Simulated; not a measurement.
Levels about the gap of amorphous silicon nitride (Si45N60) (105 atoms in a cell of 1190 Å³, 2.94 g/cm³; zone centre alone, so wide bands show as single levels with stretches between that a denser mesh fills), at the geometry that PBE relaxed, where it gives -2.0 GPa on a denser mesh. The participation number counts the atoms over which a state spreads; weights are charges in smoothed Voronoi cells. The levels come from a single point, so bond lengths are those of that geometry. Method of the levels: PBE, scalar-relativistic without spin-orbit coupling. Sampling: the zone centre alone; Fermi-Dirac width 0.02 eV; no spin polarisation. At PBE the levels at the filled edge of the gap are localised (band-tail or defect states), and the nearest spread-out levels lie 3.1 eV apart at the zone centre.

The cell was made by melting and quenching with the CHGNet potential and then relaxed with DFT. N atoms were pushed apart under 1.9 Å during the dynamics, to hinder bonds among them. The hot cell started wider than the set density and was brought back towards it in steps. It is the lowest in DFT energy of 2 quenches. It is a model cell: composition and starting density were chosen by hand, and all elements were melted together. No dispersion term was used. Its density started from a set value of 2.94 and ended at 2.94 g/cm³. The quench (nominally 600 K/ps over its main leg) was far faster than any real one, so the model tends to hold more defects than a real film. A cell of this size samples the disorder only roughly. The volume was held where the preparation left it, at a PBE pressure of -2.0 GPa (tension). Stress components on the final sampling reach 5.1 GPa.

```csv
"E - E(highest filled), eV",filling,participation number,largest on,weight N,weight Si
-0.74,filled,22.4,"N, 3 neighbours",0.89,0.11
-0.67,filled,12.0,"N, 2 neighbours",0.89,0.11
-0.61,filled,16.3,"N, 3 neighbours",0.89,0.11
-0.53,filled,16.5,"N, 3 neighbours",0.90,0.10
-0.46,filled,14.1,"N, 3 neighbours",0.90,0.10
-0.43,filled,9.8,"N, 3 neighbours",0.90,0.10
0.00,filled,5.3,"N, 2 neighbours",0.90,0.10
2.40,empty,47.0,"Si, 4 neighbours",0.51,0.49
2.81,empty,22.2,"Si, 4 neighbours",0.44,0.56
3.04,empty,22.7,"Si, 4 neighbours",0.45,0.55
3.11,empty,37.2,"Si, 4 neighbours",0.46,0.54
3.21,empty,19.2,"Si, 4 neighbours",0.45,0.55
3.40,empty,17.4,"Si, 4 neighbours",0.45,0.55
3.57,empty,54.5,"Si, 4 neighbours",0.47,0.53
```

Most localised among these is the filled level at +0.00 eV, on a N atom, which has 2 neighbours (Si 1.61 Å, Si 1.63 Å).
